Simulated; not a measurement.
Take MoTe₂ in the 2H-MoS2 type structure (space group P6_3/mmc, No. 194; a = 3.4340 Å, c = 13.3303 Å; layered, stacked along the Cartesian z axis) as the base.

Levels (PAW): PBEsol-D3(BJ) (420 eV, no SOC); r2SCAN (500 eV, scalar-relativistic without spin-orbit coupling).

The geometry is relaxed with PBEsol-D3(BJ).

* **PBEsol-D3(BJ) smallest direct gap**: 0.79 eV
* **PBEsol-D3(BJ) gap character**: indirect, K–Γ (81 % along) → K–Γ (44 % along)
* **PBEsol-D3(BJ) band gap**: 0.33 eV

Predict the smallest direct gap, gap character and band gap from r2SCAN.

The smallest direct gap goes up by 0.14 eV (0.79 eV → 0.93 eV); the gap stays indirect, from a valence maximum near Γ to K–Γ (44 % along). The highest sampled valence point moves from the K–Γ line to k = (0, 0.091, 0) on Γ–M, but at both levels the valence band on Γ–M comes within about 0.01 eV of the maximum, so this move depends on the k-point sampling and is not a clear effect of the functional; the band gap grows by 0.21 eV to 0.54 eV.

Single points use the geometry relaxed with PBEsol-D3(BJ). Spin-orbit coupling, missing from the scalar runs, can matter with Te. Stability against distortions was not tested. The program warned that a D3 coordination switch lies within reach, so dispersion energies are less smooth here.
